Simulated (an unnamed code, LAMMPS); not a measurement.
**Si well of 13 atomic layers along [001] in random Si0.8Ge0.2, 5 % Ge through the well**

Cell 16.58 × 16.58 × 55.00 Å, Si616Ge104, 720 atoms. Prepared with Tersoff's 1989 multicomponent potential (SiCGe.tersoff) in LAMMPS: minimisation of the atomic positions in this fixed cell, which is stretched (pressure −2.7 GPa with this potential).

That structure was relaxed on with PBE, support functions at accuracy medium on the grid of 370 eV (unnamed code). Basis: localised support functions (accuracy medium) on a full density matrix. k-points: zone centre alone; occupations: Fermi-Dirac, 0.010 eV; spin polarisation not allowed. Scalar-relativistic, no spin-orbit coupling.

**Question.** What does a short DFT relaxation of the atoms, in the same fixed cell, change in the classical structure?

**Answer.** The energy falls by 0.2 meV an atom over 2 steps; atoms move by 0.009 Å root mean square, 0.02 Å at most. Forces of about 0.01 eV/Å remain, and the cell is still under tension in PBE (pressure −0.6 GPa), so a change of cell size or shape isn't part of this comparison.
```csv
quantity,classical minimum,after DFT steps
4-fold atoms (%),100.0,100.0
spread of bond angles (°),0.8,0.9
```
